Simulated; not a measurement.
Consider the following.

```xyz
2
Lattice="-0.0414 2.1664 2.1664 2.1250 0.0000 2.1250 2.1664 2.1664 -0.0414" Properties=species:S:1:pos:R:3 pbc="T T T"
C      0.0000     0.0000     0.0000
Ti     2.1250     2.1664     2.1250
```

No spin polarisation.

Computed with PBE (PAW, no SOC), earlier PAW set. Settings: 23×23×23 k-points, 0.1 eV Fermi–Dirac smearing.

Question: Predict the band gap.

Answer: Zero.

Question: What stress (xx, yy, zz, yz, xz, xy; compression positive) does the calculation give?

Answer: (0.1, 0.1, 0.1, 0.0, 6.5, 0.0) GPa.

Question: What is the computed space group?

Answer: Immm (No. 71).

The cells carry an imposed strain or load. Stability against distortions was not tested. The final runs are not spin-polarised. The cell was made from TiC in the rock salt structure (space group Fm-3m, No. 225) by this change: tensor shear ε_xz = −1.91 %.
